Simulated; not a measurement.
Consider CsSnI₃ in the cubic perovskite structure (space group Pm-3m, No. 221; a = 6.130 Å).

It is then changed as follows: a hydrostatic pressure of 50 GPa.

Levels (PAW): PBEsol (420 eV, without spin-orbit coupling); r2SCAN (500 eV, no spin-orbit coupling).

The geometry is relaxed with PBEsol.

| Item | Result |
|---|---|
| PBEsol pressure | 50.0 GPa |

With r2SCAN at the same geometry, the pressure goes up by 5.8 GPa, from 50.0 GPa to 55.8 GPa.

Single points use the geometry relaxed with PBEsol. Their cutoffs differ, which shifts pressures a little. Load acts through the strain it causes; cell and atoms are relaxed under it. Stability against distortions was not tested. Competing high-pressure phases were not computed. All final runs are without spin polarisation. Many cubic perovskites are stable only at high temperature; tilts and polar distortions were not tested.
